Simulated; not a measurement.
Effect of Fe on a Co site, symmetric start on CoPt

The parent structure is a 16-atom supercell of CoPt (space group P4/mmm, No. 123; a = 2.6595 Å, c = 3.6618 Å; ferromagnetic) at its relaxed geometry.

The change: a neutral Fe on a Co site, symmetric start, atoms relaxed at fixed cell.

Computed with PBEsol, no SOC. Γ-centred 7×7×7 mesh, Fermi–Dirac width 0.05 eV.

The pressure goes from zero to 1.2 GPa and the energy gained by relaxation is 0.00 eV. The largest displacement of a host atom from its site in the perfect cell comes out as 0.01 Å and the mean distance from the defect site to its nearest host atoms hardly moves (262 pm against 263 pm).

Final structure:

```
FeCo7Pt8
1.0
    5.31900     0.00000    -3.66179
    0.00000     5.31900    -3.66179
    0.00000     5.31900     3.66179
Fe Co Pt
1 7 8
Direct
  0.25000   0.75000   0.50000
  0.25000   0.00089   0.75089
  0.25000   0.25000   0.00000
  0.25000   0.49911   0.24911
  0.75000   0.25000   0.50000
  0.75000   0.75000   0.00000
  0.75179   0.49911   0.75089
  0.74821   0.00089   0.24911
  0.99948   0.00015   0.99934
  0.99948   0.25066   0.24985
  0.99948   0.49985   0.49963
  0.99948   0.75037   0.75015
  0.50052   0.49985   0.00066
  0.50052   0.00015   0.50037
  0.50052   0.74963   0.24985
  0.50052   0.24934   0.75015
```

Cost of the whole job for the changed cell (relaxation, final SCF and bands): roughly 8 core-minutes.

Other magnetic orders, which the real material may have, were not ruled out. The cell is small, so the values are those of an ordered compound at a high defect concentration; dilute-limit values will differ. The defect started on the symmetric site and kept its symmetry, so it may sit on a saddle. The defect cell is spin-polarised and ends with 18.8 μB, a fractional moment that hangs on the mesh and smearing.
